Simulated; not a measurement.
**SiGe (P6₃mc, No. 186, 4 atoms in the cell; start mp-978534): band gap by level of theory**

No measured value is used here.

```tsv
level (code)	value (eV)	cell (Å³/atom)
LDA	0.32 (indirect)	20.74
PBEsol+SOC	0.28 (indirect)	21.22
r²SCAN+rVV10	0.61 (indirect)	21.14
r²SCAN0	1.69 (indirect)	21.22
G0W0@PBEsol+SOC	0.87	21.24
```

Computed values are for a static lattice. Spin–orbit coupling is included only where a level's name says +SOC; with heavier elements it mostly lowers gaps and can invert bands.  G0W0@PBEsol+SOC: filled d or f shells below the valence bands can shift G0W0 gaps through exchange with them, which wasn't tested here. G0W0@PBEsol+SOC: the correction to the complete basis was taken at k points off the band edges. G0W0@PBEsol+SOC: spin–orbit coupling enters as the shift of the gap found with a semilocal functional. Values are at the PBEsol cell; LDA at the level's own equilibrium cell; r²SCAN+rVV10 at the level's own equilibrium cell. Cutoffs and k meshes differ between the levels. The program's density-functional and Hartree–Fock values are scalar-relativistic unless marked +SOC, with PAW data made under PBE.

A start named mp-… is a Materials Project structure, which need not be a measured phase.

The program is a quantum-chemistry and plane-wave code.
